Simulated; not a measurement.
Subject: the surface energy of the Li(111) slab, the mean of its two faces. Reaction: 24 Li (bcc) → cell A.

Cell A: a slab of Li (bcc, Im-3m) cut along (111), 24 atoms, hexagonal cell of 4.86 Å (20.5 Å²), symmetry P-3m1 within 0.02 Å, 22.9 Å thick under 16 Å of vacuum, in-plane vectors held at the crystal's; planes from bottom to top: Li × 24; all atoms within 0.5 Å of the crystal's sites, in a cell too small to show a reconstruction; spin state with PBE: run without spin, k-point mesh 11×11×1.
```yaml
crystal:
  lattice:
    - [4.86148, 0.00000, 0.00000]
    - [2.43074, 4.21016, 0.00000]
    - [0.00000, 0.00000, 38.82394]
  atoms:
    - { symbol: Li, position: [0.33333, 0.33333, 0.20559] }
    - { symbol: Li, position: [0.66667, 0.66667, 0.23689] }
    - { symbol: Li, position: [0.00000, 0.00000, 0.25416] }
    - { symbol: Li, position: [0.33333, 0.33333, 0.28150] }
    - { symbol: Li, position: [0.66667, 0.66667, 0.31067] }
    - { symbol: Li, position: [0.00000, 0.00000, 0.33231] }
    - { symbol: Li, position: [0.33333, 0.33333, 0.35935] }
    - { symbol: Li, position: [0.66667, 0.66667, 0.38608] }
    - { symbol: Li, position: [0.00000, 0.00000, 0.40962] }
    - { symbol: Li, position: [0.33333, 0.33333, 0.43651] }
    - { symbol: Li, position: [0.66667, 0.66667, 0.46192] }
    - { symbol: Li, position: [0.00000, 0.00000, 0.48666] }
    - { symbol: Li, position: [0.33333, 0.33333, 0.51334] }
    - { symbol: Li, position: [0.66667, 0.66667, 0.53808] }
    - { symbol: Li, position: [0.00000, 0.00000, 0.56349] }
    - { symbol: Li, position: [0.33333, 0.33333, 0.59038] }
    - { symbol: Li, position: [0.66667, 0.66667, 0.61392] }
    - { symbol: Li, position: [0.00000, 0.00000, 0.64065] }
    - { symbol: Li, position: [0.33333, 0.33333, 0.66769] }
    - { symbol: Li, position: [0.66667, 0.66667, 0.68933] }
    - { symbol: Li, position: [0.00000, 0.00000, 0.71850] }
    - { symbol: Li, position: [0.33333, 0.33333, 0.74584] }
    - { symbol: Li, position: [0.66667, 0.66667, 0.76311] }
    - { symbol: Li, position: [0.00000, 0.00000, 0.79441] }
```

Reference: Li (bcc, Im-3m), 1 atom in the cell, the relaxed perfect crystal repeated, atoms not moved again, k-point mesh 11×11×45 on the run's own vectors.

Plane-wave PAW calculations with the program, its default PAW set, cutoff 420 eV. The structures are at rest with PBE, within the held lattices. Neutral cells; Fermi-Dirac smearing of at most 0.10 eV in the solids, energies taken to zero width. Larger cells are relaxed from a start prepared with the learned potential CHGNet till forces fall under 0.03 eV/Å, which some starts already meet. A dispersion term (D3(BJ), or D4 for r2SCAN) was computed beside these levels and is taken off wherever the name lacks it. Static lattices, no vibrational contributions. The structures are the rest points that the relaxations reached, not proven lowest. Values are for these cell sizes.

Q: What value does PBE give?

A: 0.53 J/m², for 24 Li (bcc) → cell A.
